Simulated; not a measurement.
# What x(B) = 0.333, 8 atoms, Pmm2 does to ScAl3

Start from ScAl₃ in the Cu3Au type structure (space group Pm-3m, No. 221; a = 4.086 Å).

The other end (x = 1) is ScB3 in the Cu3Au type structure (space group Pm-3m, No. 221; a hypothetical phase, not in the database extracts checked): 9.16 Å³/atom, gap zero; this end may not be an ambient phase.

One thing is altered: B replaces 33.3 % of the Al, ordered in a cell of 8 atoms (starting symmetry Pmm2) and fully relaxed.

All numbers come from r2SCAN (PAW; 500 eV plane waves; no SOC). Γ-centred 13×12×6 mesh, Fermi–Dirac width 0.05 eV, for the changed cell.

```yaml
volume_per_atom: 14.51 Å³ (base 17.05 Å³)
density: 3.14 g/cm³ (base 3.07 g/cm³)
shortest_interatomic_distance: 2.345 Å (base 2.889 Å)
band_gap: zero (base zero)
mixing_energy: "+0.11 eV/atom (to 0.01 eV only: unlike meshes or grids) (against an end that may be hypothetical)"
```

Final structure:

```yaml
crystal:
  lattice:
    - [3.68828, 0.00000, 0.00000]
    - [0.00000, 3.88997, 0.00000]
    - [0.00000, 0.00000, 8.09068]
  atoms:
    - { symbol: Al, position: [0.50000, 0.00000, 0.76216] }
    - { symbol: B, position: [0.50000, 0.00000, 0.28297] }
    - { symbol: B, position: [0.50000, 0.50000, 0.94240] }
    - { symbol: Al, position: [0.50000, 0.50000, 0.48953] }
    - { symbol: Al, position: [0.00000, 0.50000, 0.76340] }
    - { symbol: Al, position: [0.00000, 0.50000, 0.24759] }
    - { symbol: Sc, position: [0.00000, 0.00000, 0.02435] }
    - { symbol: Sc, position: [0.00000, 0.00000, 0.48759] }
```

Cost of the whole job for the changed cell (relaxation, final SCF and bands): about 21 core-minutes (a rough figure).

These are small ordered cells, not random alloys; other orderings at the same x differ. Stability against distortions was not tested. All final runs are without spin polarisation. ScAl2B has a high density of states at the Fermi level and may be magnetic at this level.
